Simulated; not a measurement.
Worked example: self-consistent single point of Ti3O4 (Cmmm, 7 atoms in the cell) in the unnamed code.

Method: PBEsol+U, PAW files made with PBE (plane waves; the unnamed code).

```yaml
crystal:
  lattice:
    - [2.98273, -4.15871, 0.00000]
    - [2.98273, 4.15871, 0.00000]
    - [0.00000, 0.00000, 3.07867]
  atoms:
    - { symbol: Ti, position: [0.00000, 0.00000, 0.50000] }
    - { symbol: Ti, position: [0.50000, 0.00000, 0.00000] }
    - { symbol: Ti, position: [0.00000, 0.50000, 0.00000] }
    - { symbol: O, position: [0.76500, 0.76500, 0.00000] }
    - { symbol: O, position: [0.23500, 0.23500, 0.00000] }
    - { symbol: O, position: [0.25713, 0.74287, 0.50000] }
    - { symbol: O, position: [0.74287, 0.25713, 0.50000] }
```

Reference input (self-consistent single point, DFT, PBEsol, plane waves, PAW files made with PBE): basis.ecutwfc = 420 eV; kpoints.mp_grid.grid = 5 5 8; hamiltonian.xc = pbesol; hamiltonian.pseudopotentials = {kind: paw} (the program's default PAW files); scf.occupations.method = fermi_dirac; scf.occupations.width = 0.1 eV. This run's input differs from it in these lines:

Unnamed-code input:
```diff
@@ -21,2 +21,6 @@
   pseudopotentials: { paw: { folder: ./paw }, kind: paw }
+  hubbard:
+    sites:
+      - { species: Ti, l: d, u_eff: 8.0 }
+    projectors: ortho-atomic
 scf:
```

The program printed (abridged):

```
SCF iter   1: F=—  HF=-9652.128741 eV  |F-HF|=—  |Δ(HF+E_count)|=         —  Δρ=6.51e-2  dr2=5.49e0  ethr=3.10e-3  ⟨swp⟩=5.8  Hψ=5992  notcnv=0
all-band conjugate gradients solve this SCF's bands
preconditioner: auto → Kerker (q_TF=auto, 2.621 Å⁻¹)
SCF iter   2: F=—  HF=-9652.786146 eV  |F-HF|=—  |Δ(HF+E_count)|=   6.57e-1  Δρ=4.12e-2  dr2=1.40e0  ethr=3.10e-3  ⟨swp⟩=3.0  Hψ=3377  notcnv=0
   [... lines left out ...]
SCF iter  21: F=—  HF=-9654.663692 eV  |F-HF|=—  |Δ(HF+E_count)|=   2.15e-6  Δρ=4.34e-5  dr2=1.46e-6  ethr=3.40e-8  ⟨swp⟩=2.2  Hψ=3046  notcnv=0  defer=44
SCF iter  22: F=-9654.663693 eV  HF=-9654.663693 eV  |F-HF|=1.03e-8  |Δ(HF+E_count)|=   6.66e-7  Δρ=9.33e-6  dr2=6.81e-8  ethr=1.67e-10  ⟨swp⟩=10.6  Hψ=9255  notcnv=0
the last iteration of the SCF fills more bands at one k-point than at another …
SCF 1 converged in 22 iterations: F = -9654.663693 eV  dr2 = 6.81e-8
Free energy (F): -9654.663693 eV
Internal energy: -9654.545091 eV  (E = F + TS)
E sigma→0 (E₀):  -9654.604392 eV
Entropy (-TS):   -0.118602 eV (-16.943 meV/atom)
Fermi energy:    12.514709 eV
--- Forces (eV/Å), atoms counted from 1 ---
  atom   1  Ti    -0.00000000    -0.00000000     0.00000000
  atom   2  Ti     0.00000000    -0.00000000     0.00000000
  atom   3  Ti    -0.00000000    -0.00000000     0.00000000
  atom   4  O     -0.16669366     0.00000000     0.00000000
  atom   5  O      0.16669366    -0.00000000    -0.00000000
  atom   6  O     -0.00000000     0.19130357     0.00000000
  atom   7  O      0.00000000    -0.19130357    -0.00000000
--- Stress (GPa, compression-positive) ---
        1.075919       0.000000      -0.000000
        0.000000      -0.025182      -0.000000
       -0.000000      -0.000000      10.383123
  P = ⅓ Tr σ = 3.8113 GPa (38.113 kbar)
  The stress holds the Pulay correction. Without it, at fixed plane waves, as pw.x and ABINIT print it: P = 3.4038 GPa
Occupation matrices written to occupation_matrices
```

The run converged in 22 iterations. Against the reference run the pressure goes from -17.26 to 3.81 GPa and the largest force goes from 0.583 to 0.191 eV/Å.

The starting cell comes from a database of computed structures (which also holds hypothetical and non-ambient phases and stackings), without a prior relaxation at this level. Its lattice was rescaled by a random factor within 2.5 % of one. Spin polarisation is off, so a magnetic state, if there is one, cannot be reached. The U value is a test value, and with U on an open shell several self-consistent states can exist. With a pressure of about 4 GPa the cell is away from its equilibrium volume at this level. The unnamed code's pressure includes its estimate of the finite-basis (Pulay) stress.
